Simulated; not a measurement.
Ag under a change: H interstitial (started 2.03 Å from the nearest host atom), symmetric start

Consider a 27-atom supercell of Ag in the fcc (Cu type) structure (space group Fm-3m, No. 225; a = 4.055 Å) at its relaxed geometry.

One thing is altered: a neutral H interstitial (started 2.03 Å from the nearest host atom), symmetric start, atoms relaxed at fixed cell.

Method: PBEsol, PAW, 420 eV (no SOC), earlier PAW set. Settings: 5×5×5 k-points, 0.05 eV Fermi–Dirac smearing.

| quantity | base | changed | shift |
|---|---|---|---|
| pressure | -0.2 GPa | 0.7 GPa | +0.9 GPa |
| largest displacement of a host atom from its site in the perfect cell | – | 0.04 Å | – |
| final site of the added atom | – | 6 Ag at 2.06 Å (octahedral) | – |

In so small a cell the defect repeats every few ångströms: this is an ordered compound, not a dilute defect. The defect started on the symmetric site and kept its symmetry, so it may sit on a saddle. The final runs are not spin-polarised. The defect cell is not spin-polarised.
